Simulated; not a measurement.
Cell of ZnO-ML on WSe2 (WSe2 trigonal-prismatic (1H); facing atoms over hollows or bridges; ZnO-ML a predicted or substrate-bound sheet, here free; layers strained to one cell), with its geometry taken from a PBE+D3(BJ) run:

```
CELL_PARAMETERS angstrom
      3.28548     0.00000     0.00000
     -1.64274     2.84531     0.00000
      0.00000     0.00000    24.71000
ATOMIC_POSITIONS crystal
  Se 0.66667 0.33333 0.37015
  W  0.33333 0.66667 0.43835
  Se 0.66667 0.33333 0.50641
  Zn 0.33333 0.66667 0.62610
  O  0.00000 0.00000 0.62718
```

The numbers are results of HSE06 (plane waves to 420 eV, PAW), not measurements. Spin–orbit coupling is left out. Its k-point mesh 9×9×1, Fermi–Dirac width 0.01 eV. HSE06 ran on meshes of its own (9×9×1); its edges and gaps are taken over the mesh and over extra points off it, mostly where PBE has its edges. A dipole correction is on.

Q: Give the plane-averaged electrostatic potential energy of an electron along the normal (the smooth PAW potential), about its mean over the cell, from 5 Å under the lowest atom to 5 Å over the highest.

A: 
```
z (Å) | V (eV)
    4.256 | ############################## 3.38
    4.530 | ############################## 3.38
    4.805 | ############################## 3.38
    5.079 | ############################## 3.38
    5.354 | ############################## 3.38
    5.628 | ############################## 3.38
    5.903 | ############################## 3.38
    6.178 | ############################## 3.37
    6.452 | ############################## 3.36
    6.727 | ############################## 3.34
    7.001 | ############################## 3.30
    7.276 | ############################## 3.19
    7.550 | ############################# 2.94
    7.825 | ############################ 2.36
    8.099 | ########################### 1.01
    8.374 | ###################### -2.26
    8.649 | ################## -5.10
    8.923 | ################# -6.18
    9.198 | ################ -6.61
    9.472 | ################ -6.92
    9.747 | ############### -7.27
   10.021 | ############## -8.06
   10.296 | ######## -11.98
   10.570 | ## -16.42
   10.845 |  -18.09
   11.120 | ### -16.09
   11.394 | ######### -11.52
   11.669 | ############## -7.93
   11.943 | ############### -7.30
   12.218 | ################ -6.92
   12.492 | ################ -6.60
   12.767 | ################# -6.14
   13.041 | ################## -4.94
   13.316 | ####################### -1.91
   13.591 | ########################### 1.10
   13.865 | ############################ 2.18
   14.140 | ############################ 2.35
   14.414 | ############################ 1.78
   14.689 | ######################## -0.61
   14.963 | ################# -6.21
   15.238 | ######## -12.18
   15.512 | ##### -14.37
   15.787 | ########## -11.16
   16.061 | ################### -4.70
   16.336 | ########################## 0.52
   16.611 | ############################ 2.33
   16.885 | ############################# 2.99
   17.160 | ############################## 3.27
   17.434 | ############################## 3.39
   17.709 | ############################## 3.44
   17.983 | ############################## 3.46
   18.258 | ############################## 3.47
   18.532 | ############################## 3.47
   18.807 | ############################## 3.47
   19.082 | ############################## 3.47
   19.356 | ############################## 3.47
   19.631 | ############################## 3.47
   19.905 | ############################## 3.47
   20.180 | ############################## 3.47
   20.454 | ############################## 3.47
```
